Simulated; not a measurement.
**CsPbBr3: response to strain**

Start from CsPbBr$_{3}$ in the cubic perovskite structure (space group Pm-3m, No. 221; a = 5.7702 Å). Axes: x, y, z lie along the cube axes.

Strains are applied to the cell and any free atomic positions relax.

Method: plane-wave PAW DFT at the LDA level (unnamed code 420 eV), scalar-relativistic without spin-orbit coupling.

Notes on the quantities. energy relative to the base: free energy F.

| uniaxial strain ε_zz (%) | energy relative to the base (meV/atom) |
|---|---|
| 0 | 0.0 |
| 0.6 | 0.3 |
| 1.2 | 1.0 |
| 1.8 | ? |
| 2.4 | 3.9 |
| 3 | 6.0 |

Fit ΔE = Aε² + Bε³ (ε in %) to the rows shown and predict the withheld row.

Least squares on the printed values gives A = 0.723 and B = -0.019 meV/atom (largest residual 0.0 meV/atom); this predicts 2.2 meV/atom, and the run gives 2.2 meV/atom, in agreement.

No phonon test of stability was made. Many cubic perovskites are stable only at high temperature; tilts and polar distortions were not tested. This is not the structure that CsPbBr3 has at room temperature and ambient pressure.
